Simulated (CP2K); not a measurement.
## A short convergence ladder for GaAs (R3m, 2 atoms in the cell)

```xyz
2
Lattice="4.0151 0.0000 0.0000 2.0076 3.4772 0.0000 2.0076 1.1591 3.2783" Properties=species:S:1:pos:R:3 pbc="T T T"
Ga     0.0408     0.0236     0.0167
As     2.0076     1.1591     0.8196
```

Base method: PBEsol, GPW, DZVP-MOLOPT-SR-GTH basis, GTH-PBE potentials (GTH_POTENTIALS) in CP2K.

Base settings: CUTOFF = 600 Ry; REL_CUTOFF = 50 Ry; SMEAR/METHOD = FERMI_DIRAC; ELECTRONIC_TEMPERATURE = 232.09 K; KPOINTS/SCHEME = MONKHORST-PACK 3 3 3; XC_FUNCTIONAL = PBE:PBESOL; Ga/BASIS_SET = DZVP-MOLOPT-SR-GTH-q13; Ga/POTENTIAL = GTH-PBE-q13; As/BASIS_SET = DZVP-MOLOPT-SR-GTH-q5; As/POTENTIAL = GTH-PBE-q5.

**The width of Fermi-Dirac smearing**

The mesh stays at the base's, so the ladder's end is converged at best in this setting alone.

In metals, narrow widths need finer meshes than wide ones; in a semiconductor such as GaAs this matters less.

Only energies are tabulated; pressure and forces also change with the width.

| ELECTRONIC_TEMPERATURE | free energy less the last step's (meV/atom) | energy extrapolated to zero width less the last step's (meV/atom) |
|---|---|---|
| 11604.5 K | -596.67 | 68.03 |
| 5802.26 K | -111.37 | 30.20 |
| 2320.9 K | -9.25 | 0.65 |
| 1160.45 K | 0.00 | 0.00 |

Widest ELECTRONIC_TEMPERATURE that holds the free energy within 5 meV/atom: not settled: the last two steps still differ by 9.3 meV/atom, over half the tolerance, so the ladder does not show it.

Widest ELECTRONIC_TEMPERATURE that holds the energy extrapolated to zero width within 2 meV/atom of the last step, with all finer ones: 2320.9 K; the step before is off by 30 meV/atom.

The extrapolation to zero width removes most of the smearing's effect on the energy.

On the base run: the starting cell has typed, rounded lattice constants, without a prior relaxation at this level. Its lattice was rescaled by up to half a per cent. One atom was moved a little off its site on purpose. Values carry the incompleteness of an atom-centred basis. The potentials were made for another functional than the one used.
